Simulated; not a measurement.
## Cr_Ti (rock-salt TiN host)

These are PBE, PAW (plane waves to 420 eV) values and carry that method's errors. Set-up: 64-site cell; 4×4×4 shifted k-points; start: the Ti site; no Hubbard U; not converged in cell size; the relaxation kept the symmetry of the starting site.

Neighbours after relaxation, in Å: of the Cr atom: N 2.10, N 2.10, N 2.10, N 2.10, N 2.10, N 2.10.

```tsv
charge	moment (μB)	largest move off a lattice site (Å)
0	2.2	0.02
```

Rock-salt TiN is a metal, so the moment needn't be a whole number, and there are no charge-transition levels in a gap to give. Only one starting moment was tried, so another magnetic state may lie lower.

Starting moments that weren't kept: charge 0 began with 4 μB and ended with 2.2.

All states together cost roughly 13 core-minutes.
